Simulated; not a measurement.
The reference is AlCr$_{2}$C (space group P6_3/mmc, No. 194; a = 2.840 Å, c = 12.705 Å; non-magnetic). Axes: x lies along a and z along c of the hexagonal cell.

Structures relaxed with PBE, without spin-orbit coupling.

Base:

Simulated powder pattern, Cu Kα1, λ = 1.54056 Å (kinematic, ideal powder, no thermal factors, no anomalous dispersion; the 14 strongest lines at most, above 2 %, up to 2θ = 90°):

```json
[
 {"2θ (°)": "13.93", "I/Imax (%)": "31", "hkl": "(002)"},
 {"2θ (°)": "36.50", "I/Imax (%)": "19", "hkl": "(100)"},
 {"2θ (°)": "37.20", "I/Imax (%)": "6.1", "hkl": "(101)"},
 {"2θ (°)": "42.46", "I/Imax (%)": "100", "hkl": "(103)"},
 {"2θ (°)": "42.66", "I/Imax (%)": "19", "hkl": "(006)"},
 {"2θ (°)": "46.67", "I/Imax (%)": "3.0", "hkl": "(104)"},
 {"2θ (°)": "57.37", "I/Imax (%)": "16", "hkl": "(106)"},
 {"2θ (°)": "65.69", "I/Imax (%)": "18", "hkl": "(110)"},
 {"2θ (°)": "77.97", "I/Imax (%)": "14", "hkl": "(109)"},
 {"2θ (°)": "81.41", "I/Imax (%)": "12", "hkl": "(203)"},
 {"2θ (°)": "81.55", "I/Imax (%)": "14", "hkl": "(116)"}
]
```

After one change:

Simulated powder pattern, Cu Kα1, λ = 1.54056 Å (kinematic, ideal powder, no thermal factors, no anomalous dispersion; the 14 strongest lines at most, above 2 %, up to 2θ = 90°):

```
2θ (°)  I/Imax (%)
------  ----------
14.05           31
35.96           19
36.68          6.1
42.09          100
43.06           18
46.39          2.8
57.31           16
64.64           19
78.26           13
80.19           12
80.85           14
```

**Question.** What was done to the base?
A) biaxial strain +2.51 %, plane normal [001], relaxed out of plane
B) tensor shear ε_xy = +0.95 %
C) strain tensor (xx, yy, zz, yz, xz, xy) = (+1.04, −0.50, +0.36, +1.61, +0.27, +0.88) %
D) biaxial strain +1.45 %, plane normal [001], relaxed out of plane

**Answer.** D, biaxial strain +1.45 %, plane normal [001], relaxed out of plane. Its volume per atom is 11.32 Å³ against 11.10 Å³, and its space group is P6_3/mmc (No. 194).

Whether these cells are dynamically stable was not tested. Starting moments died away, wholly or in part, for the base; another magnetic solution may exist. The final runs are not spin-polarised.
